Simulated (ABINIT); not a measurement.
ABINIT 10.0.3, DFT, PBE, plane waves, PseudoDojo 0.5 standard norm-conserving PBE (local tails restored to the Coulomb form): BaO2 (from the phase in space group 139, mp-1105), 3 atoms. Basis and mesh were picked for this test and aren't claimed converged.

```json
{
 "cell": "4.39, 4.39, 4.39 Å; 128.1, 128.1, 76.4°",
 "task": "scf",
 "ecut": "42 Ha",
 "nband": "16",
 "k mesh (ngkpt)": "6×6×6",
 "shiftk": "0×0×0",
 "nstep": "100",
 "tolvrs": "1e-09",
 "occopt": "7",
 "tsmear": "0.002 Ha",
 "diemac": "12",
 "prtwf": "0",
 "prtden": "0",
 "iscf": "7 (default)",
 "npulayit": "7 (default)",
 "diemix": "1 (default)",
 "dielng": "1.07748 (default)",
 "kptopt": "1 (default)",
 "k-points after symmetry": "30",
 "bands": "16",
 "symmetry_operations": "16"
}
```

Settings of this run: paral_kgb = 1, np_spkpt = 2, npband = 1, npfft = 1, bandpp = 16, wfoptalg = 111, nline = 4, tolrde = 0.005, istwfk = *1, nnsclo = 0, nbdbuf = 0; 2 ranks.

```tsv
iteration	deltaE (Ha)	residm	vres2
1	-5.024E+01	1.333E-01	2.397E+04
2	-6.212E+00	2.983E-01	2.070E+03
3	-5.962E-01	1.955E-01	9.808E+02
4	-4.148E-01	1.578E-01	4.613E+01
5	-1.475E-01	1.560E-01	6.028E+01
6	-1.573E-01	1.441E-01	3.047E+01
7	-4.444E-02	1.426E-01	2.185E+01
8	-7.144E-02	1.349E-01	2.420E+00
9	-3.411E-02	1.325E-01	1.233E+00
10	-3.334E-02	1.295E-01	5.626E-01
11	-2.199E-02	1.279E-01	4.069E-02
12	-1.554E-02	1.272E-01	1.457E-01
13	-9.495E-03	1.274E-01	9.801E-01
14	-1.468E-02	1.269E-01	1.216E+00
…	…	…	…
51	8.167E-03	1.133E-01	4.536E-01
52	4.130E-05	1.134E-01	3.901E-01
53	-4.289E-03	1.129E-01	2.915E-01
54	8.980E-05	1.131E-01	4.309E-01
55	1.223E-03	1.133E-01	5.218E-01
56	-4.256E-03	1.128E-01	3.313E-01
57	-6.234E-04	1.128E-01	4.336E-01
58	-3.934E-03	1.125E-01	3.652E-01
…	…	…	…
93	6.552E-03	1.085E-01	5.286E-02
94	3.968E-03	1.089E-01	4.519E-02
95	4.378E-04	1.090E-01	3.839E-02
96	-3.468E-03	1.086E-01	2.292E-02
97	-1.972E-02	1.066E-01	1.004E-01
98	4.866E-03	1.071E-01	6.291E-03
99	3.942E-03	1.076E-01	1.273E-03
100	2.646E-04	1.076E-01	1.020E-04
```

It was not converged within nstep = 100 iterations.

Q: Which change of settings makes this cycle converge?

A: This is not unique; one that fits is wfoptalg = 114, istwfk = set by the k-point (default) (10 SCF iterations), all else kept. Counts are of single runs.
